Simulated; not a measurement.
A 65-atom cell of N on the Si site + N interstitial started as a split pair with N in silicon, charge 0, off equilibrium (a step of a relaxation). Computed with PBE, PAW (plane waves to 420 eV). 2×2×2 shifted k-points, no spin polarisation. The relaxation began from host sites, with small random moves. Other starts of this defect can end lower.

```
65
Lattice="10.940 0.000 0.000 0.000 10.940 0.000 0.000 0.000 10.940" Properties=species:S:1:pos:R:3 pbc="T T T"
N     -0.738    -0.001     0.000
Si     0.019     2.602     2.605
Si     1.460     1.190     1.193
Si     1.343     4.047     4.050
Si     2.775    -0.018     2.737
Si     2.774     2.737    -0.015
Si     4.090     1.379     4.121
Si     4.091     4.122     1.378
Si    -0.005     0.000     5.471
Si    -0.029     2.602     8.337
Si     1.354     1.351     6.866
Si     1.353     4.075     9.586
Si     2.774     0.016     8.206
Si     2.701     2.732     5.480
Si     4.148     1.395     9.547
Si     4.080     4.112     6.827
Si    -0.005     5.469     0.000
Si    -0.028     8.336     2.604
Si     1.355     6.862     1.354
Si     1.353     9.587     4.075
Si     2.702     5.477     2.736
Si     2.772     8.203     0.017
Si     4.080     6.828     4.114
Si     4.149     9.544     1.393
Si    -0.006     5.471     5.470
Si     0.017     8.336     8.336
Si     1.343     6.891     6.892
Si     1.457     9.748     9.750
Si     2.701     5.460     8.206
Si     2.700     8.207     5.462
Si     4.089     6.820     9.560
Si     4.090     9.563     6.818
Si     5.466     0.000     0.000
Si     5.443     2.764     2.764
Si     6.783     1.392     1.395
Si     6.849     4.112     4.112
Si     8.156     0.015     2.737
Si     8.156     2.734     0.016
Si     9.574     1.353     4.077
Si     9.575     4.074     1.353
Si     5.465     0.001     5.470
Si     5.487     2.764     8.176
Si     6.840     1.378     6.820
Si     6.839     4.120     9.564
Si     8.158    -0.017     8.203
Si     8.226     2.734     5.462
Si     9.475     1.187     9.751
Si     9.585     4.049     6.891
Si     5.464     5.472    -0.001
Si     5.487     8.175     2.765
Si     6.840     6.819     1.379
Si     6.839     9.561     4.121
Si     8.228     5.460     2.733
Si     8.155     8.203    -0.016
Si     9.585     6.891     4.048
Si     9.475     9.749     1.189
Si     5.465     5.470     5.470
Si     5.441     8.176     8.174
Si     6.849     6.826     6.829
Si     6.782     9.546     9.544
Si     8.227     5.478     8.208
Si     8.227     8.205     5.479
Si     9.574     6.863     9.588
Si     9.576     9.586     6.863
N      0.745     0.005    -0.001
```

### Question
Which atoms (counted from 1) feel the largest forces, and how much energy is released by the end of this relaxation?

### Answer

```csv
atom,Fx,Fy,Fz,size (eV/Å)
N65,-0.57,-0.04,-0.02,0.57
N1,0.47,0.00,0.01,0.47
Si56,0.07,0.12,-0.11,0.18
Si28,-0.04,0.13,0.11,0.18
Si47,0.06,-0.10,0.11,0.16
Si3,-0.04,-0.09,-0.11,0.15
```
Relaxation lowers the energy by 0.014 eV.
